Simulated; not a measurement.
## A computed series for BaTe: response to strain

Consider BaTe in the rock salt structure (space group Fm-3m, No. 225).

```
CELL_PARAMETERS angstrom
      0.00000     3.47069     3.47069
      3.47069     0.00000     3.47069
      3.47069     3.47069     0.00000
ATOMIC_POSITIONS crystal
  Ba 0.00000 0.00000 0.00000
  Te 0.50000 0.50000 0.50000
```

Cartesian axes are those of the cell as printed.

Strains are applied to the cell and any free atomic positions relax; under biaxial strain the out-of-plane vector relaxes too.

All numbers come from DFT with PBEsol, PAW potentials and a 420 eV plane-wave cutoff, without spin-orbit coupling.

Notes on the quantities. energy relative to the base: free energy F.

```csv
"biaxial strain, plane normal [111], relaxed out of plane (%)",energy relative to the base (meV/atom)
-2.5,7.7
-2.08,5.3
-1.67,?
-1.25,1.9
-0.83,0.8
-0.42,0.2
0,0.0
```

**Question.** Fit ΔE = Aε² + Bε³ (ε in %) to the rows shown and predict the withheld row.

**Answer.** Least squares on the printed values gives A = 1.18 and B = -0.020 meV/atom (largest residual 0.0 meV/atom); this predicts 3.4 meV/atom, and the run gives 3.4 meV/atom, in agreement.

Whether these cells are dynamically stable was not tested.
